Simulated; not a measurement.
Take MgSe in the rock salt structure (space group Fm-3m, No. 225) as the base.

```xyz
2
Lattice="0.0000 2.7540 2.7540 2.7540 0.0000 2.7540 2.7540 2.7540 0.0000" Properties=species:S:1:pos:R:3 pbc="T T T"
Mg     0.0000     0.0000     0.0000
Se     2.7540     2.7540     2.7540
```

Cartesian axes are those of the cell as printed.

Computed with DFT with PBE, PAW potentials and a 420 eV plane-wave cutoff, no spin-orbit coupling.

Strains are applied to the cell and any free atomic positions relax; under biaxial strain the out-of-plane vector relaxes too.

One change was made to it. Results:

```json
[
 {"quantity": "valence-band top at Γ (three highest levels, from the VBM)", "base": "0.00, 0.00, 0.00 eV", "after": "0.00, 0.00, -0.12 eV"},
 {"quantity": "energy relative to the base (free energy F)", "base": "0 meV/atom", "after": "+1.2 meV/atom"}
]
```

**Question.** Name the change that was made.
A. biaxial strain +1.25 %, plane normal [111], relaxed out of plane
B. biaxial strain +2.50 %, plane normal [111], relaxed out of plane
C. biaxial strain −2.50 %, plane normal [111], relaxed out of plane
D. biaxial strain −0.83 %, plane normal [111], relaxed out of plane
E. biaxial strain +1.67 %, plane normal [111], relaxed out of plane

**Answer.** D, biaxial strain −0.83 %, plane normal [111], relaxed out of plane. For comparison, the valence-band top at Γ in the other runs: biaxial strain +2.50 %, plane normal [111], relaxed out of plane gives 0.00, -0.33, -0.33 eV; biaxial strain +1.25 %, plane normal [111], relaxed out of plane gives 0.00, -0.17, -0.17 eV; biaxial strain +1.67 %, plane normal [111], relaxed out of plane gives 0.00, -0.23, -0.23 eV; biaxial strain −2.50 %, plane normal [111], relaxed out of plane gives 0.00, 0.00, -0.40 eV.

The levels and masses belong to the bands next to the band gap. No phonon test of stability was made.
